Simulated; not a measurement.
Ru (model structure, from the fcc type, Fm-3m, No. 225): lattice parameter a by level of theory

No measured value is used here.

```tsv
level (code)	value (Å)
LDA	3.746
PBE	3.811
PBE-D3(BJ)	3.780
r²SCAN+rVV10	3.775
```

Cutoffs differ between the levels. The program's density-functional and Hartree–Fock values are scalar-relativistic unless marked +SOC, with PAW data made under PBE.

A model structure was made by putting elements into a prototype or built by hand; it is no filed structure, need not be a known phase, and can be a saddle point held by its symmetry.

The program is a quantum-chemistry and plane-wave code.
